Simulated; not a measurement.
# Response to strain in Sr3BiN

Take Sr₃BiN in the anti-perovskite structure (space group Pm-3m, No. 221; a = 5.2241 Å; a cell from a computed database, its experimental status unchecked) as the base. Axes: x, y, z lie along the cube axes.

Strains are applied to the cell and any free atomic positions relax.

The values are results of plane-wave PAW DFT at the r2SCAN level (unnamed code 500 eV), no SOC, earlier PAW set, not measurements.

Candidates:
(a) isotropic strain −2.35 %
(b) strain tensor (xx, yy, zz, yz, xz, xy) = (+0.59, +0.80, +0.48, −0.95, −0.38, +0.13) %
(c) uniaxial strain ε_zz = −2.80 %

Notes on the quantities. energy relative to the base: free energy F.

Question: Order them by energy relative to the base, lowest first.

Answer: (b) strain tensor (xx, yy, zz, yz, xz, xy) = (+0.59, +0.80, +0.48, −0.95, −0.38, +0.13) % (+2.9 meV/atom), (c) uniaxial strain ε_zz = −2.80 % (+7.7 meV/atom), (a) isotropic strain −2.35 % (+23 meV/atom)

Whether these cells are dynamically stable was not tested.
